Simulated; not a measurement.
A computed series for Li: response to strain

Take Li in the fcc (Cu type) structure (space group Fm-3m, No. 225; a = 4.324 Å; relaxed with 0.1 eV smearing) as the base. Axes: x, y, z lie along the cube axes.

Strains are applied to the cell and any free atomic positions relax; under biaxial strain the out-of-plane vector relaxes too.

Computed with an electronic-structure code, PBEsol, PAW, cutoff 420 eV, spin-orbit coupling left out.

```json
[
 {"change": "base", "space group": "Fm-3m (No. 225)", "shortest interatomic distance": "5.778 bohr"},
 {"change": "biaxial strain −2.79 %, plane normal [110], relaxed out of plane", "space group": "Immm (No. 71)", "shortest interatomic distance": "5.617 bohr"},
 {"change": "isotropic strain −0.87 %", "space group": "Fm-3m (No. 225)", "shortest interatomic distance": "5.728 bohr"},
 {"change": "isotropic strain +2.18 %", "space group": "Fm-3m (No. 225)", "shortest interatomic distance": "5.904 bohr"},
 {"change": "uniaxial strain ε_xx = +0.55 %", "space group": "I4/mmm (No. 139)", "shortest interatomic distance": "5.778 bohr"},
 {"change": "uniaxial strain ε_yy = +0.94 %", "space group": "I4/mmm (No. 139)", "shortest interatomic distance": "5.778 bohr"},
 {"change": "uniaxial strain ε_yy = +1.55 %", "space group": "I4/mmm (No. 139)", "shortest interatomic distance": "5.778 bohr"}
]
```

Whether these cells are dynamically stable was not tested. This is not the structure that Li has at room temperature and ambient pressure.
